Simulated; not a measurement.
Consider LaRu2 in the cubic Laves (MgCu2 type) structure (space group Fd-3m, No. 227; a = 7.601 Å).

It is then changed as follows: a hydrostatic pressure of 3 GPa.

Levels (PAW): PBEsol (420 eV, without spin-orbit coupling); PBEsol+SOC (420 eV, noncollinear with spin-orbit coupling).

The geometry is relaxed with PBEsol.

| Property | Result |
|---|---|
| PBEsol pressure | 3.0 GPa |

**Question.** Predict the pressure from PBEsol+SOC.

**Answer.** The pressure rises by 0.2 GPa (3.0 GPa → 3.2 GPa).

Single points use the geometry relaxed with PBEsol. Differences between runs with and without spin-orbit coupling are approximate. Load acts through the strain it causes; cell and atoms are relaxed under it. Stability against distortions was not tested. The runs without spin-orbit coupling are not spin-polarised.
